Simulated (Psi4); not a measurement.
Psi4 1.11, B3LYP/def2-svp, scf_type pk: F[Si@@H]1C=CO[SiH2]1, 11 atoms. The geometry is a generated start, not checked to be a minimum at this level.

```yaml
task: energy
method: b3lyp
basis: def2-svp
memory: 7 GB
e_convergence: 1e-08
d_convergence: 1e-07
guess: auto, which took SAD (default)
diis_max_vecs: 10 (default)
scf_initial_accelerator: adiis (default)
dft_radial_points: 75 (default)
dft_spherical_points: 302 (default)
basis_functions: 117
grid_points: 234735
```

```xyz
11

F     -1.5672    -1.7695    -1.0124
Si    -0.9508    -0.9522     0.2168
C     -1.0231     0.8615    -0.1788
C      0.1404     1.5211    -0.3072
O      1.3847     0.9254    -0.1611
Si     1.3530    -0.7265     0.1773
H     -1.5943    -1.2806     1.5179
H     -1.9917     1.3254    -0.3000
H      0.2326     2.5754    -0.5394
H      2.0251    -1.4904    -0.9109
H      1.9912    -0.9896     1.4980
```
Charge 0, spin multiplicity 1.

The reference run uses exact four-centre integrals (scf_type = pk). One run each, on a shared machine, so no times are given.

Settings tried, all else as in the reference:
- scf_type = dfdirj+cosx
- scf_type = dfdirj+link
- scf_type = cd, cholesky_tolerance = 0.0001 (default)
- scf_type = cd, cholesky_tolerance = 0.001
- scf_type = mem_df
- scf_type = cd, cholesky_tolerance = 0.01
- scf_type = cd, cholesky_tolerance = 1e-05
- scf_type = dfdirj+snlink
- scf_type = dfdirj+cosx, cosx_radial_points_final = 75, cosx_spherical_points_final = 302
- scf_type = dfdirj+cosx, cosx_radial_points_final = 25, cosx_spherical_points_final = 50
- scf_type = cd, cholesky_tolerance = 1e-06
- scf_type = dfdirj+cosx, cosx_radial_points_final = 50, cosx_spherical_points_final = 194

Problem. Which settings reproduce the reference to 1.0 meV/atom in energy?

Solution. Within it: scf_type = cd, cholesky_tolerance = 1e-06; scf_type = mem_df; scf_type = cd, cholesky_tolerance = 1e-05; scf_type = dfdirj+cosx, cosx_radial_points_final = 50, cosx_spherical_points_final = 194; scf_type = dfdirj+cosx, cosx_radial_points_final = 75, cosx_spherical_points_final = 302; scf_type = dfdirj+link; scf_type = dfdirj+snlink; scf_type = dfdirj+cosx. Outside: scf_type = cd, cholesky_tolerance = 0.0001 (default); scf_type = cd, cholesky_tolerance = 0.01; scf_type = dfdirj+cosx, cosx_radial_points_final = 25, cosx_spherical_points_final = 50; scf_type = cd, cholesky_tolerance = 0.001.

```
setting                                                                                   energy against the reference
----------------------------------------------------------------------------------------  ----------------------------
scf_type = cd, cholesky_tolerance = 1e-06                                                              −0.033 meV/atom
scf_type = mem_df                                                                                       −0.20 meV/atom
scf_type = cd, cholesky_tolerance = 1e-05                                                               −0.32 meV/atom
scf_type = dfdirj+cosx, cosx_radial_points_final = 50, cosx_spherical_points_final = 194                −0.34 meV/atom
scf_type = dfdirj+cosx, cosx_radial_points_final = 75, cosx_spherical_points_final = 302                −0.35 meV/atom
scf_type = dfdirj+link                                                                                  −0.37 meV/atom
scf_type = dfdirj+snlink                                                                                −0.38 meV/atom
scf_type = dfdirj+cosx                                                                                  −0.52 meV/atom
scf_type = cd, cholesky_tolerance = 0.0001 (default)                                                     −2.6 meV/atom
scf_type = cd, cholesky_tolerance = 0.01                                                                 +3.9 meV/atom
scf_type = dfdirj+cosx, cosx_radial_points_final = 25, cosx_spherical_points_final = 50                  +6.1 meV/atom
scf_type = cd, cholesky_tolerance = 0.001                                                                −7.1 meV/atom
```

Total energies are compared; such shifts often cancel in part in energy differences. The DFDIRJ builders fit J, which adds its shift to that of exchange. Psi4 runs the final COSX grid once, on the density of the start grid. Also tried and not ranked: scf_type = direct (same energy as a listed run). The tolerance is a choice made for this comparison.
